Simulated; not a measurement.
Take Sn (space group I4_1/amd, No. 141; a = 5.9470 Å, c = 3.2123 Å) as the base. Axes: x, y, z lie along a, b, c of the conventional cell.

The values are results of PBE, no spin-orbit coupling, not measurements.

Base values:

| Property | Result |
|---|---|
| Pressure | 0.0 GPa |
| Band gap | zero |

The change: the symmetric strain tensor [0.0240 0.0012 0.0117; 0.0012 0.0055 -0.0123; 0.0117 -0.0123 0.0134], atoms relaxed at fixed cell.

Problem. How does this affect the largest internal atomic displacement?

Solution. The largest internal atomic displacement amounts to 0.060 Å.

Problem. Estimate the effect on the energy relative to the base.

Solution. The energy goes up by 9.2 meV/atom.

Problem. Estimate the effect on the pressure.

Solution. The pressure (mean of the normal stresses, compression positive) goes from zero to -1.8 GPa.

Problem. What happens to the band gap?

Solution. The band gap is still zero.

Without a gap, meshes like the base's 16×16×16 leave anisotropic stresses uncertain by several tenths of a GPa, and small strain energies with them. Stability against distortions was not tested.
